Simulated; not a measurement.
Start of a relaxation of TiSe2 on CaF2-ML (TiSe2 octahedral (1T); facing atoms over hollows or bridges; CaF2-ML a predicted or substrate-bound sheet, here free; layers strained to one cell):

```xyz
6
Lattice="3.5918 0.0000 0.0000 -1.7959 3.1106 0.0000 0.0000 0.0000 26.1000" Properties=species:S:1:pos:R:3 pbc="T T T"
F      1.7959     1.0369     9.0000
Ca     0.0000     0.0000     9.9500
F      0.0000     2.0737    10.9000
Se     0.0000     0.0000    14.0000
Ti     0.0000     2.0737    15.5500
Se     1.7959     1.0369    17.1000
```

Computed with PBE+D3(BJ) (plane waves to 420 eV, PAW). No spin–orbit coupling; the runs are not spin-polarised. Its k-point mesh 15×15×1, Fermi–Dirac width 0.05 eV. A dipole correction is on.

Held fixed: the whole cell; free forces relaxed under 0.012 eV/Å.

### Question
What does it relax into, and how much energy is released?

### Answer
The energy falls by 0.030 eV, and the end has space group P3m1, which the start had and the run cannot lower; the largest move of an atom within the cell is 0.219 Å (Se6).

```xyz
6
Lattice="3.5918 0.0000 0.0000 -1.7959 3.1106 0.0000 0.0000 0.0000 26.1000" Properties=species:S:1:pos:R:3 pbc="T T T"
F      1.7959     1.0369     9.1753
Ca     0.0000     0.0000    10.1377
F      0.0000     2.0737    11.0867
Se     0.0000     0.0000    13.8540
Ti     0.0000     2.0737    15.3655
Se     1.7959     1.0369    16.8807
```
